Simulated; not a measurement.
# What S on a O site, symmetric start does to SnO2

Consider a 24-atom supercell of SnO2 in the rutile structure (space group P4_2/mnm, No. 136; a = 4.7685 Å, c = 3.2114 Å) at its relaxed geometry.

Perturbation: a neutral S on a O site, symmetric start, atoms relaxed at fixed cell.

Level of theory: PBEsol, no spin-orbit coupling, earlier PAW set. Γ-centred 5×5×5 mesh, Fermi–Dirac width 0.01 eV.

```json
[
 {"quantity": "gap of the supercell", "base": "0.92 eV", "changed": "0.59 eV", "shift": "-0.33 eV"},
 {"quantity": "total moment of the cell", "base": "–", "changed": "0.0 μB", "shift": "–"},
 {"quantity": "energy gained by relaxation", "base": "–", "changed": "2.69 eV", "shift": "–"},
 {"quantity": "largest displacement of a host atom from its site in the perfect cell", "base": "–", "changed": "0.26 Å", "shift": "–"},
 {"quantity": "mean distance from the defect site to its nearest host atoms", "base": "2.07 Å", "changed": "2.30 Å", "shift": "+0.23 Å"}
]
```

Cost of the whole job for the changed cell (relaxation, final SCF and bands): about 27 core-minutes (a rough figure).

The cell is small, so the values are those of an ordered compound at a high defect concentration; dilute-limit values will differ. The defect started on the symmetric site and kept its symmetry, so it may sit on a saddle. Seeded moments were not kept for S on a O site. The defect cell is spin-polarised and ends with 0.0 μB.
